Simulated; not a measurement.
Worked sum: energy of one form of HfO2 over another

Consider the energy of one form of HfO2 over another. The value is E(A) − E(B), in meV per atom.

A: HfO2 (fluorite, Fm-3m), 3 atoms in the cell. Conventional cell: a = b = c = 5.098 Å, α = β = γ = 90.00°.

B: HfO2 (P2₁/c), 12 atoms in the cell.
```xyz
12
Lattice="5.1608 0.0000 -0.0047 0.0000 5.2123 0.0000 -0.8924 0.0000 5.2767" Properties=species:S:1:pos:R:3 pbc="T T T"
Hf     0.7909     2.3827     3.7368
Hf     3.4775     2.8295     1.5351
Hf     3.0313     4.9889     4.1735
Hf     1.2371     0.2234     1.0985
O      1.4463     3.8716     5.1518
O      2.8221     1.3407     0.1202
O      2.3759     1.2655     2.7585
O      1.8925     3.9468     2.5135
O      0.0357     1.7133     1.8381
O      4.2327     3.4990     3.4339
O      4.6789     4.3194     0.7955
O     -0.4105     0.8928     4.4765
```

Method: PAW, neutral cells at 0 K with nuclei at rest, on structures from PBE. The program runs with its default PAW set. A dispersion term (D3(BJ), or D4 for r2SCAN) was computed beside these levels and is taken off wherever the name lacks it. Spin-orbit coupling is left out. No phonons were computed, so the higher form may be unstable once its symmetry is let go.

Total energies of the cells in eV, at zero smearing width. They compare only within one column; the weights balance every element.

```csv
cell,atoms,weight,PBE
A: HfO2 (fluorite),3,+4,-16861.41016
B: HfO2 (P2₁/c),12,−1,-67446.72016
```

PBE: 4 × (-16861.41016) − (-67446.72016) = 1.080 eV; dividing by 12 atoms gives 90 meV/atom.

What follows from the PBE value: Against the thermal energy at 300 K, k_BT = 25.9 meV, the difference of 90.0 meV per atom is 3.5 k_BT. To turn the order at 1000 K, where k_BT = 86.2 meV, the higher one would need 1.0 k_B per atom more entropy.
